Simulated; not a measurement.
Subject: the formation energy of Cr_Al in Al (fcc, Fm-3m). Reaction: Cr (bcc) + 63 Al (fcc) → cell A.

Cell A: a supercell of 64 sites of Al (fcc, Fm-3m) with Cr on an Al site (12 Al at 2.80 Å); spin state with PBE: net moment 2.1 μB a cell, k-point mesh 4×4×4.
```yaml
crystal:
  lattice:
    - [11.42845, 0.00000, 0.00000]
    - [5.71423, 9.89733, 0.00000]
    - [5.71423, 3.29911, 9.33129]
  atoms:
    - { symbol: Al, position: [0.00000, 0.00000, 0.00000] }
    - { symbol: Al, position: [0.00000, 0.00000, 0.24929] }
    - { symbol: Al, position: [0.00000, 0.00000, 0.50000] }
    - { symbol: Al, position: [0.00000, 0.00000, 0.75071] }
    - { symbol: Al, position: [0.00000, 0.24929, 0.00000] }
    - { symbol: Al, position: [0.99856, 0.25061, 0.25061] }
    - { symbol: Al, position: [0.99856, 0.25061, 0.50022] }
    - { symbol: Al, position: [0.00000, 0.24929, 0.75071] }
    - { symbol: Al, position: [0.00000, 0.50000, 0.00000] }
    - { symbol: Al, position: [0.99856, 0.50022, 0.25061] }
    - { symbol: Al, position: [0.00000, 0.50000, 0.50000] }
    - { symbol: Al, position: [0.00144, 0.49978, 0.74939] }
    - { symbol: Al, position: [0.00000, 0.75071, 0.00000] }
    - { symbol: Al, position: [0.00000, 0.75071, 0.24929] }
    - { symbol: Al, position: [0.00144, 0.74939, 0.49978] }
    - { symbol: Al, position: [0.00144, 0.74939, 0.74939] }
    - { symbol: Al, position: [0.24929, 0.00000, 0.00000] }
    - { symbol: Al, position: [0.25061, 0.99856, 0.25061] }
    - { symbol: Al, position: [0.25061, 0.99856, 0.50022] }
    - { symbol: Al, position: [0.24929, 0.00000, 0.75071] }
    - { symbol: Al, position: [0.25061, 0.25061, 0.99856] }
    - { symbol: Al, position: [0.25000, 0.25000, 0.25000] }
    - { symbol: Al, position: [0.25061, 0.25061, 0.50022] }
    - { symbol: Al, position: [0.24840, 0.24840, 0.75160] }
    - { symbol: Al, position: [0.25061, 0.50022, 0.99856] }
    - { symbol: Al, position: [0.25061, 0.50022, 0.25061] }
    - { symbol: Al, position: [0.25472, 0.50000, 0.50000] }
    - { symbol: Al, position: [0.25472, 0.50000, 0.74528] }
    - { symbol: Al, position: [0.24929, 0.75071, 0.00000] }
    - { symbol: Al, position: [0.24840, 0.75160, 0.24840] }
    - { symbol: Al, position: [0.25472, 0.74528, 0.50000] }
    - { symbol: Al, position: [0.24840, 0.75160, 0.75160] }
    - { symbol: Al, position: [0.50000, 0.00000, 0.00000] }
    - { symbol: Al, position: [0.50022, 0.99856, 0.25061] }
    - { symbol: Al, position: [0.50000, 0.00000, 0.50000] }
    - { symbol: Al, position: [0.49978, 0.00144, 0.74939] }
    - { symbol: Al, position: [0.50022, 0.25061, 0.99856] }
    - { symbol: Al, position: [0.50022, 0.25061, 0.25061] }
    - { symbol: Al, position: [0.50000, 0.25472, 0.50000] }
    - { symbol: Al, position: [0.50000, 0.25472, 0.74528] }
    - { symbol: Al, position: [0.50000, 0.50000, 0.00000] }
    - { symbol: Al, position: [0.50000, 0.50000, 0.25472] }
    - { symbol: Cr, position: [0.50000, 0.50000, 0.50000] }
    - { symbol: Al, position: [0.50000, 0.50000, 0.74528] }
    - { symbol: Al, position: [0.49978, 0.74939, 0.00144] }
    - { symbol: Al, position: [0.50000, 0.74528, 0.25472] }
    - { symbol: Al, position: [0.50000, 0.74528, 0.50000] }
    - { symbol: Al, position: [0.49978, 0.74939, 0.74939] }
    - { symbol: Al, position: [0.75071, 0.00000, 0.00000] }
    - { symbol: Al, position: [0.75071, 0.00000, 0.24929] }
    - { symbol: Al, position: [0.74939, 0.00144, 0.49978] }
    - { symbol: Al, position: [0.74939, 0.00144, 0.74939] }
    - { symbol: Al, position: [0.75071, 0.24929, 0.00000] }
    - { symbol: Al, position: [0.75160, 0.24840, 0.24840] }
    - { symbol: Al, position: [0.74528, 0.25472, 0.50000] }
    - { symbol: Al, position: [0.75160, 0.24840, 0.75160] }
    - { symbol: Al, position: [0.74939, 0.49978, 0.00144] }
    - { symbol: Al, position: [0.74528, 0.50000, 0.25472] }
    - { symbol: Al, position: [0.74528, 0.50000, 0.50000] }
    - { symbol: Al, position: [0.74939, 0.49978, 0.74939] }
    - { symbol: Al, position: [0.74939, 0.74939, 0.00144] }
    - { symbol: Al, position: [0.75160, 0.75160, 0.24840] }
    - { symbol: Al, position: [0.74939, 0.74939, 0.49978] }
    - { symbol: Al, position: [0.75000, 0.75000, 0.75000] }
```

Reference: Cr (bcc, Im-3m), 2 atoms in the cell; spin state with PBE: moments up on 1 and down on 1 atoms, net moment 0.0 μB a cell, k-point mesh 20×20×20 on the run's own vectors. Conventional cell: a = b = c = 2.8641 Å, α = β = γ = 90.00°.

Reference: Al (fcc, Fm-3m), 64 atoms in the cell, the relaxed perfect crystal repeated, atoms not moved again, k-point mesh 4×4×4 on the run's own vectors.

All numbers come from an electronic-structure code, plane waves with PAW, its PAW set soft_1, cutoff 420 eV, 500 eV for r2SCAN. The structures are at rest with PBE, within the held lattices; other levels are single points on them. Neutral cells; Fermi-Dirac smearing of at most 0.10 eV in the solids, energies taken to zero width. The lattices are those relaxed with PBE, so at other levels the solids can be strained, which can change the spread. Larger cells are relaxed from a start prepared with the learned potential CHGNet, on a coarser mesh till forces fall under 0.03 eV/Å, which some starts already meet. A dispersion term (D3(BJ), or D4 for r2SCAN) was computed beside these levels and is taken off wherever the name lacks it. Space groups of crystals are read within 0.01 Å. Static lattices, no vibrational contributions. No structure search was made; lower ones may exist. No search over spin orders was made beyond those shown. No correction for cell size. The state moves with the level: A has a net moment of 3.1 μB with r2SCAN and 2.1 μB with PBE, and the antiferromagnetic Cr reference has site moments of ±2.05 μB with r2SCAN and ±0.95 μB with PBE. Mesh and cell size may move defect energies by 0.1 eV or more. Cell A has symmetry Fm-3m within 0.02 Å and got no random move, so less symmetric positions, which may lie lower, weren't tried.

### Question
Give the value at the level r2SCAN.

### Answer
-0.27 eV, for Cr (bcc) + 63 Al (fcc) → cell A.

### Question
List the value at the remaining levels and say how far they part.

### Answer
```
Functional  value (eV)  less r2SCAN
----------  ----------  -----------
PBE              -0.09         0.18
```

The levels shown span 0.18 eV, from r2SCAN (-0.27) to PBE (-0.09).
